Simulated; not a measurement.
Pair distribution function (Mo-Se) of MoSe2 (2H layers), cell Mo32Se64, begun in the crystal structure [in the run: it stayed crystalline; mean temperature 1120 K (target 1170 K); density 6.83 g/cm³; under uneven stress (diagonal components 1.4 GPa apart); Γ point only, which a denser mesh shifts by -0.3 GPa in pressure and 0.04 eV/Å in forces], from MD at 1120 K. All values below come from PBE + D3(BJ), large-core Se (plane waves, PAW). Volume per atom 20.57 Å³, mean pressure -0.2 GPa.

| r (Å) | g(r) |
|---|---|
| 1.62 | 0.00 |
| 1.66 | 0.00 |
| 1.70 | 0.00 |
| 1.74 | 0.00 |
| 1.78 | 0.00 |
| 1.82 | 0.00 |
| 1.86 | 0.00 |
| 1.90 | 0.00 |
| 1.94 | 0.00 |
| 1.98 | 0.00 |
| 2.02 | 0.00 |
| 2.06 | 0.00 |
| 2.10 | 0.00 |
| 2.14 | 0.00 |
| 2.18 | 0.00 |
| 2.22 | 0.00 |
| 2.26 | 0.05 |
| 2.30 | 0.29 |
| 2.34 | 0.89 |
| 2.38 | 2.33 |
| 2.42 | 4.44 |
| 2.46 | 6.74 |
| 2.50 | 8.35 |
| 2.54 | 9.05 |
| 2.58 | 7.99 |
| 2.62 | 6.24 |
| 2.66 | 4.29 |
| 2.70 | 2.57 |
| 2.74 | 1.66 |
| 2.78 | 0.88 |
| 2.82 | 0.45 |
| 2.86 | 0.23 |
| 2.90 | 0.10 |
| 2.94 | 0.04 |
| 2.98 | 0.02 |
| 3.02 | 0.00 |
| 3.06 | 0.00 |
| 3.10 | 0.00 |
| 3.14 | 0.00 |
| 3.18 | 0.00 |
| 3.22 | 0.00 |
| 3.26 | 0.00 |
| 3.30 | 0.00 |
| 3.34 | 0.00 |
| 3.38 | 0.00 |
| 3.42 | 0.00 |
| 3.46 | 0.00 |
| 3.50 | 0.00 |
| 3.54 | 0.00 |
| 3.58 | 0.00 |
| 3.62 | 0.00 |
| 3.66 | 0.02 |
| 3.70 | 0.05 |
| 3.74 | 0.09 |
| 3.78 | 0.14 |
| 3.82 | 0.26 |
| 3.86 | 0.40 |
| 3.90 | 0.57 |
| 3.94 | 0.76 |
| 3.98 | 1.04 |
| 4.02 | 1.35 |
| 4.06 | 1.54 |
| 4.10 | 1.71 |
| 4.14 | 1.84 |
| 4.18 | 1.95 |
| 4.22 | 1.87 |
| 4.26 | 1.69 |
| 4.30 | 1.46 |
| 4.34 | 1.28 |
| 4.38 | 0.99 |
| 4.42 | 0.83 |
| 4.46 | 0.66 |
| 4.50 | 0.48 |
| 4.54 | 0.39 |
| 4.58 | 0.38 |
| 4.62 | 0.36 |
| 4.66 | 0.42 |
| 4.70 | 0.44 |
| 4.74 | 0.45 |
| 4.78 | 0.50 |
| 4.82 | 0.47 |
| 4.86 | 0.46 |
| 4.90 | 0.43 |
| 4.94 | 0.47 |
| 4.98 | 0.49 |
| 5.02 | 0.59 |
| 5.06 | 0.80 |
| 5.10 | 1.05 |
| 5.14 | 1.36 |
| 5.18 | 1.77 |

Q: From these data, give where the first shell ends and the number of neighbours in it.

A: g is nil from 3.0 to 3.6 Å, so any cut there serves; 6.0 Se round each Mo and 3.0 Mo round each Se in the shell, from n = 4πρ∫r²g(r)dr.
